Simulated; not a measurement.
**A computed series for PbSe: response to strain**

Consider PbSe in the rock salt structure (space group Fm-3m, No. 225; a = 6.178 Å). Axes: x, y, z lie along the cube axes.

Strains are applied to the cell and any free atomic positions relax; under biaxial strain the out-of-plane vector relaxes too.

All numbers come from r2SCAN, spin-orbit coupling left out.

Computed cases, in order: biaxial strain −2.50 %, plane normal [111], relaxed out of plane; biaxial strain −2.08 %, plane normal [111], relaxed out of plane; biaxial strain −1.67 %, plane normal [111], relaxed out of plane; biaxial strain −1.25 %, plane normal [111], relaxed out of plane; biaxial strain −0.83 %, plane normal [111], relaxed out of plane; biaxial strain −0.42 %, plane normal [111], relaxed out of plane; the unstrained base.

Task: Between which two neighbouring cases does the gap turn between direct and indirect?

Result: Between biaxial strain −0.42 %, plane normal [111], relaxed out of plane (0.60 eV, indirect, T → L) and the unstrained base (0.67 eV, direct at L). The whole series: biaxial strain −2.50 %, plane normal [111], relaxed out of plane: 0.22 eV, indirect, T → L; biaxial strain −2.08 %, plane normal [111], relaxed out of plane: 0.31 eV, indirect, T → L; biaxial strain −1.67 %, plane normal [111], relaxed out of plane: 0.38 eV, indirect, T → L; biaxial strain −1.25 %, plane normal [111], relaxed out of plane: 0.46 eV, indirect, T → L; biaxial strain −0.83 %, plane normal [111], relaxed out of plane: 0.53 eV, indirect, T → L; biaxial strain −0.42 %, plane normal [111], relaxed out of plane: 0.60 eV, indirect, T → L; the unstrained base: 0.67 eV, direct at L.

Spin-orbit coupling, missing from the scalar runs, can matter with Pb. Stability against distortions was not tested. In PbSe the coupling narrows the gap at L markedly, so the gaps listed are wider than the same functional would give with it, and the smallest ones may close or invert. k-point labels follow each cell's own Brillouin zone: T is the rock salt L point along the plane normal, and the other three L points stay L. Without strain all four are equivalent, so the turn is no crossing at a finite strain: it sets in as soon as compression splits them, with the valence band top at T and the conduction band bottom at L.
